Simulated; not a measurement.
We consider ScAlN2 (model structure, P3m1, No. 156, 4 atoms in the cell), described by dielectric-dependent PBEsol hybrid (plane waves, PAW).

Settings: plane-wave cutoff 460 eV, 9×9×6 k mesh (along the axes of the cell as run), Fermi–Dirac smearing 0.01 eV, exact-exchange fraction 0.169 as found, scalar-relativistic PAW data made under PBE.

Cell (relaxed with PBEsol):

```xyz
4
Lattice="3.3279 0.0000 0.0000 -1.6640 2.8821 0.0000 0.0000 0.0000 5.0998" Properties=species:S:1:pos:R:3 pbc="T T T"
Sc     0.0000     1.9214    -0.0584
N      0.0000     1.9214     2.0865
Al     1.6640     0.9607     2.5580
N      1.6640     0.9607     4.4405
```

**Question.** Give the computed band gap and Γ–Γ gap.

**Answer.** 
* **band gap**: 4.57 eV (on the SCF k mesh)
* **Γ–Γ gap**: 4.76 eV

Note: the relaxation could raise the start's symmetry but not lower it, so the cell can be a saddle point; cell and atoms aren't relaxed at this level (largest force component 0.13 eV/Å, pressure -1.5 GPa).

Cost on a shared machine: around 6 core-minutes (rough).

A model structure was made by putting elements into a prototype or built by hand; it is no filed structure, need not be a known phase, and can be a saddle point held by its symmetry.
